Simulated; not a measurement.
**InN: point defects**

The parent structure is a 16-atom supercell of InN in the wurtzite structure (space group P6_3mc, No. 186; a = 3.547 Å, c = 5.723 Å) at its relaxed geometry.

One neutral defect a cell, atoms relaxed at fixed cell.

Computed with r2SCAN (plane waves to 500 eV, PAW, spin-orbit coupling left out).

```tsv
case	pressure	largest displacement of a host atom from its site in the perfect cell
perfect supercell	0.0 GPa	–
Li interstitial (started 2.26 Å from the nearest host atom)	4.8 GPa	0.14 Å
H interstitial (started 2.17 Å from the nearest host atom)	1.3 GPa	0.06 Å
Li interstitial (started 2.17 Å from the nearest host atom)	4.8 GPa	0.14 Å
```

The cell is small, so the values are those of an ordered compound at a high defect concentration; dilute-limit values will differ. A case with no gap was solved on a k-mesh chosen for an insulator, which is coarse for it. The final runs are not spin-polarised.

The program is a first-principles code.
